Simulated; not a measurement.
## A computed series for CsSnBr3: pressure series

Take CsSnBr3 in the cubic perovskite structure (space group Pm-3m, No. 221; a = 5.8284 Å) as the base.

Cell and atoms are relaxed at each pressure.

Level of theory: r2SCAN (PAW, spin-orbit coupling left out).

For the base:

- Band gap: 0.64 eV

Question: The aim is a band gap between 0.89 eV and 0.94 eV. Which of these changes reaches it?
(A) pressure −1 GPa
(B) pressure 10 GPa
(C) pressure 0.7 GPa

Answer: A, pressure −1 GPa. It gives 0.92 eV; pressure 0.7 GPa gives 0.47 eV; pressure 10 GPa gives zero. Changes not listed may reach it too

The mesh was chosen for an insulator and is coarse for the gapless case. Load acts through the strain it causes; cell and atoms are relaxed under it. No phonon test of stability was made. No other phases were tried under pressure. The final runs are not spin-polarised. Many cubic perovskites are stable only at high temperature; tilts and polar distortions were not tested. A zero or small gap of CsSnBr3 under pressure 10 GPa can be the functional's error rather than a property of the material.
